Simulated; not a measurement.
Input and output of a self-consistent single point for K₂S (Fm-3m, 3 atoms in the cell) (unnamed code).

Method: HSE06, PAW files made with PBE (plane waves; the unnamed code).

```
CELL_PARAMETERS angstrom
      0.00000     3.65541     3.65541
      3.65541     0.00000     3.65541
      3.65541     3.65541     0.00000
ATOMIC_POSITIONS crystal
  K  0.75000 0.75000 0.75000
  K  0.25000 0.25000 0.25000
  S  0.00000 0.00000 0.00000
```

Reference input (self-consistent single point, DFT, HSE06, plane waves, PAW files made with PBE): basis.ecutwfc = 30.9 Ry; kpoints.mp_grid.grid = 4 4 4; hamiltonian.xc = hse06; hamiltonian.pseudopotentials = {kind: paw} (the program's default PAW files); scf.occupations.method = fixed. This run's input differs from it in these lines:

Unnamed-code input:
```diff
@@ -12,3 +12,3 @@
 kpoints:
-  mp_grid: { grid: [4, 4, 4] }
+  mp_grid: { grid: [3, 3, 3] }
 hamiltonian:
```

Output, abridged:

```
   [... inner SCF lines left out ...]
SCF 1 stopped early in 5 iterations: F = -3980.832970 eV  dr2 = 3.05e-5
Functional: x = pbe(κ = 0.804, μ = 0.2195149727645171) + 0.25 (exact − pbe) at short range (hse, ω = 0.20786987370883472 Å⁻¹), c = pbe(β = 0.06672455060314922); HSE06 as pw.x's `hse` composes it (authors' and Libxc's form: `xc: wpbeh`)
Exchange kernel: α = 0.2500, screened, ω = 0.2079 Å⁻¹, Wigner–Seitz truncation, v(0) = 1022.1111 eV·Å³, q-mesh 3×3×3, nearest image of the exchange supercell L = 15.51 Å, pair-density grid 20×20×20, without the augmentation charges, whose exchange [...]
SCF 2 stopped early in 6 iterations: F = -3983.267237 eV  dr2 = 3.82e-7
hybrid outer 1: dexx = +3.880e-3 eV, tail = 4.93e-6 eV
Exchange kernel: α = 0.2500, screened, ω = 0.2079 Å⁻¹, Wigner–Seitz truncation, v(0) = 1022.1111 eV·Å³, q-mesh 3×3×3, nearest image of the exchange supercell L = 15.51 Å, pair-density grid 20×20×20, without the augmentation charges, whose exchange [...]
SCF 3 converged in 3 iterations: F = -3983.267266 eV  dr2 = 2.90e-9
hybrid outer 2: dexx = +7.087e-8 eV, tail = 8.88e-9 eV, Δε = 1.01e-3 eV (about 4.44e-5 eV left of the loop's levels)
hybrid SCF converged: 2 outer / 9 inner (+5 warm-up), last move |dexx| = 7.09e-8 eV, tail = 8.88e-9 eV
Stability not checked (fock_operator)
Free energy (F): -3983.267266 eV
Frozen-core exchange: fock
Internal energy: -3983.267266 eV  (E = F + TS)
E sigma→0 (E₀):  -3983.267266 eV
Fermi energy:    2.132242 eV
--- Forces (eV/Å), atoms counted from 1 ---
  atom   1  K      0.00000000     0.00000000     0.00000000
   [... zero for the other atoms too ...]
--- Stress (GPa, compression-positive) ---
        0.980756       0.000000      -0.000000
        0.000000       0.980756       0.000000
        0.000000      -0.000000       0.980756
  P = ⅓ Tr σ = 0.9808 GPa (9.808 kbar)
  The stress holds the Pulay correction. Without it, at fixed plane waves, as pw.x and ABINIT print it: P = 0.9685 GPa
```

The run converged, with 14 iterations in all over 3 SCF loops. Against the reference run the free energy is nearly the same (within 1 meV/atom), the pressure moves little (0.99 to 0.98 GPa) and the gap on the mesh goes from 3.420 to 3.457 eV.

The starting cell comes from a database of computed structures (which also holds hypothetical and non-ambient phases and stackings), without a prior relaxation at this level. Its lattice was rescaled by a random factor within 2.5 % of one. The unnamed code's pressure includes its estimate of the finite-basis (Pulay) stress.
